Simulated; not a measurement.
Starting structure for the (115) surface of silicon, 2 pairs of surface atoms bonded, C on one of 6 atoms under the surface, Cl on every dangling bond (bottom of the slab: built like the top, H on every dangling bond, free).

```
CELL_PARAMETERS angstrom
      7.73575     0.00000     0.00000
      1.93394    10.04903     0.00000
      0.00000     0.00000    32.00000
ATOMIC_POSITIONS crystal
  Si 0.10077 0.00000 0.29712
  Si 0.39923 0.00000 0.29712
  Si 0.44444 0.22222 0.32179
  Si 0.94444 0.22222 0.32179
  Si 0.19336 0.62963 0.33002
  Si 0.49182 0.62963 0.33002
  Si 0.53704 0.85185 0.35469
  Si 0.03704 0.85185 0.35469
  Si 0.18519 0.25926 0.36291
  Si 0.68519 0.25926 0.36291
  Si 0.62963 0.48148 0.38759
  Si 0.12963 0.48148 0.38759
  Si 0.27778 0.88889 0.39581
  Si 0.77778 0.88889 0.39581
  Si 0.72222 0.11111 0.42048
  Si 0.22222 0.11111 0.42048
  Si 0.37037 0.51852 0.42871
  Si 0.87037 0.51852 0.42871
  Si 0.81481 0.74074 0.45338
  Si 0.31481 0.74074 0.45338
  Si 0.46296 0.14815 0.46160
  Si 0.96296 0.14815 0.46160
  Si 0.90741 0.37037 0.48628
  Si 0.40741 0.37037 0.48628
  Si 0.55556 0.77778 0.49450
  Si 0.05556 0.77778 0.49450
  Si 0.00000 0.00000 0.51917
  Si 0.50000 0.00000 0.51917
  Si 0.64815 0.40741 0.52740
  Si 0.14815 0.40741 0.52740
  Si 0.09259 0.62963 0.55207
  Si 0.59259 0.62963 0.55207
  Si 0.74074 0.03704 0.56030
  Si 0.24074 0.03704 0.56030
  Si 0.18519 0.25926 0.58497
  Si 0.68519 0.25926 0.58497
  C  0.83333 0.66667 0.59319
  Si 0.33333 0.66667 0.59319
  Si 0.27778 0.88889 0.61786
  Si 0.77778 0.88889 0.61786
  Si 0.92593 0.29630 0.62609
  Si 0.42593 0.29630 0.62609
  Si 0.26960 0.51852 0.65076
  Si 0.97114 0.51852 0.65076
  Si 0.01852 0.92593 0.65899
  Si 0.51852 0.92593 0.65899
  Si 0.36219 0.14815 0.68366
  Si 0.06373 0.14815 0.68366
  H  0.05354 0.97582 0.25335
  H  0.45856 0.97582 0.25335
  H  0.42130 0.31479 0.28582
  H  0.92130 0.31479 0.28582
  H  0.14613 0.60545 0.28625
  H  0.55115 0.60545 0.28625
  Cl 0.33758 0.55332 0.71375
  Cl 0.88576 0.55332 0.71375
  Cl 0.05182 0.79270 0.71076
  Cl 0.55182 0.79270 0.71076
  Cl 0.43017 0.18295 0.74665
  Cl 0.97835 0.18295 0.74665
```

These are PBE (plane waves to 420 eV, PAW) values and carry that method's errors.

Model: 60-atom slab, 15.8 Å thick at the start with caps and adatoms, 4x3x1 mesh, Fermi-Dirac 0.025 eV, dipole correction, 8 atoms held, the rest relaxed; no symmetry held; no spin, no spin-orbit, no U. Held atoms (counted from 1): 21, 22, 23, 24, 25, 26, 27, 28.

Question: Which atoms move most when this structure relaxes, how far, and what energy is gained?

Answer: the energy falls by 4.43 eV; 1 C–Si bonds formed. In PBE it is, or lies within 0.01 eV a 1x1 cell of, the lowest of the 2 structures of its composition computed so far; subsurface sites and larger cells were not tried. Moves over a fifth of the largest (Å, atoms counted from 1):

| atom | Δx | Δy | Δz |
|---|---|---|---|
| Cl56 | -0.44 | 0.28 | -0.81 |
| Si44 | -0.20 | 0.17 | -0.63 |
| Cl57 | -0.06 | 0.55 | 0.11 |
| Cl60 | -0.15 | 0.19 | -0.45 |
| Cl58 | -0.16 | 0.42 | 0.10 |
| Cl59 | 0.14 | 0.06 | -0.44 |
| Cl55 | -0.18 | -0.09 | -0.33 |
| Si48 | -0.09 | 0.06 | -0.34 |
| Si40 | 0.01 | -0.31 | -0.12 |
| Si47 | 0.06 | -0.05 | -0.33 |
| Si32 | 0.30 | 0.04 | 0.11 |
| Si43 | -0.06 | -0.01 | -0.31 |
| H49 | -0.19 | -0.14 | 0.22 |
| H50 | 0.16 | -0.16 | 0.20 |
| H53 | -0.20 | -0.08 | 0.20 |
| Si35 | -0.04 | -0.05 | -0.21 |
| Si41 | 0.05 | 0.11 | -0.18 |
| Si31 | -0.19 | 0.08 | 0.03 |
| Si42 | -0.15 | 0.04 | -0.13 |
| H54 | 0.13 | -0.06 | 0.14 |

Path of the relaxation:

```
step  E − E_final (eV)  largest force component (eV/Å)
----  ----------------  ------------------------------
1                4.434                           2.230
2                1.492                           1.021
3                0.614                           0.495
4                0.259                           0.306
6                0.029                           0.487
7                0.004                           0.117
8                0.000                           0.027
9                0.000                           0.019
```
